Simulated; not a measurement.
# Cu_Ga (zinc-blende GaP host)

Method: PBE, PAW (plane waves to 420 eV). Cell: 64 sites, 2×2×2 repeats of a cell of 8 atoms; final energies on a 2×2×2 shifted mesh. Site at the start: the Ga site. Charged cells carry a point-charge image correction with potential alignment at far atoms. Dielectric constants: PBE linear response of the host. Host gap at this level: 1.57 eV. A cell of this size leaves errors of a few tenths of an eV. The semilocal functional narrows the gap, so deep levels can fall outside it. Spin–orbit coupling is left out, and no Hubbard U is applied to the open shells. Each state is the lowest found from its start.

Formation energies E_f are given with the Fermi level at the valence-band maximum. Chemical conditions: Ga-rich (Δμ(Ga) = 0.00 eV, Δμ(Cu) = -0.23 eV, bounded by Ga2Cu (P4/mmm); only phases computed here count, gases as isolated molecules at 0 K). Reference phases: Cu: fcc Cu, Ga: alpha gallium.

Charges with a result: +1, 0, −1, −2. Others weren't obtained, and one of them could lie lower, also by skipping a charge.

| charge | moment (μB) | largest move off a lattice site (Å) | image correction with alignment (eV) | E_f, Ga-rich (eV) | above the lowest spin state (eV) |
|---|---|---|---|---|---|
| +1† | 1.0 | 0.09 | 0.02 | – | 0.00 |
| +1† | 1.0 | 0.09 | 0.02 | – | 0.00 |
| 0† | 2.0 | 0.08 | 0.00 | 2.19 | 0.00 |
| 0* | not spin-polarised | 0.09 | – | – | 0.04 |
| −1† | 1.0 | 0.09 | 0.16 | – | 0.00 |
| −2 | not spin-polarised | 0.10 | 0.54 | 3.03 | 0.00 |

* This state lies above the spin-polarised one of the same charge, and no level is taken from it.

† Not settled in this cell, so no charge-transition level is given, and the neutral defect's E_f is only provisional: charge +1: a level filled in part, carriers not clearly localised, level within 0.1 eV of a band edge or past it; charge 0: a level filled in part, carriers not clearly localised; charge −1: a level filled in part, carriers not clearly localised.

Starting moments that weren't kept: charge +1 began with 3 μB and ended with 1.0.
